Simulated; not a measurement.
Polymorphs of AlN, the program with r2SCAN with spin-orbit coupling, rigid bands; geometry: cell and atoms relaxed with PBEsol.
- P6_3mc, primitive cell of 4: a = b = 3.1138 Å, c = 4.9837 Å, α = β = 90.00°, γ = 120.00°
- F-43m, primitive cell of 2: a = b = c = 3.0955 Å, α = β = γ = 60.00°

| Space group | volume per atom (Å³) | band gap | electron conductivity mass | hole conductivity mass | Seebeck coefficient, n-type 1e19 cm⁻³ |
|---|---|---|---|---|---|
| P6_3mc | 10.5 | 4.82 eV | 0.31 mₑ | … | -159 μV/K |
| F-43m | 10.5 | 3.93 eV | 0.38 mₑ | 1.44 mₑ | … |

Task: Some entries are withheld; supply them.

Result: 
- P6_3mc, hole conductivity mass: 1.00 mₑ
- F-43m, Seebeck coefficient, n-type 1e19 cm⁻³: -270 μV/K

Masses are for dilute carriers at 300 K, harmonic means over directions unless an axis is named. Seebeck coefficients are for the stated density at 300 K, with one relaxation time for all states and whether or not that doping can be reached.

AlN (F-43m) is not the form stable at room temperature and pressure; it is a metastable, high-pressure, high- or low-temperature or hypothetical form.
